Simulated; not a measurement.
# Effective masses and thermopower of ZnO (I-4m2)

Data:

```
CELL_PARAMETERS angstrom
      0.00000     2.29355     2.23033
      2.29355     0.00000     2.23033
      2.29355     2.29355     0.00000
ATOMIC_POSITIONS crystal
  Zn 0.00000 0.00000 0.00000
  O  0.75000 0.75000 0.75000
```

Calculation: PBEsol with spin-orbit coupling, rigid bands (plane waves, PAW). Condition of this run: uniaxial stress zz = 1 GPa (compression positive) (the target of the relaxation). Cell: cell and atoms relaxed with PBEsol, then loaded as said.

```yaml
band_gap: 0.55 eV
electron conductivity mass (300 K, dilute): 0.142 (x), 0.142 (y), 0.130 (z) mₑ
hole conductivity mass (300 K, dilute): 1.55 (x), 1.55 (y), 1.20 (z) mₑ
effective density of states N_c (300 K): 1.1e18 cm⁻³
effective density of states N_v (300 K): 4.8e19 cm⁻³
density_of_states_mass_electrons: 0.127 mₑ
density_of_states_mass_holes: 1.55 mₑ
Seebeck coefficient, n-type 1e19 cm⁻³, 300 K: -85 μV/K
best n-type power factor at 300 K for τ = 10 fs (best axis; densities from 1e16 to 1e21 cm⁻³ tried, whether or not they can be reached): 1.39 μW/(cm·K²) at 3e18 cm⁻³
Seebeck coefficient, p-type 1e19 cm⁻³, 300 K: 402 μV/K
```

Rigid bands; masses and Seebeck coefficients take one relaxation time τ for all states and one kind of carrier; polarons and phonon drag are left out.
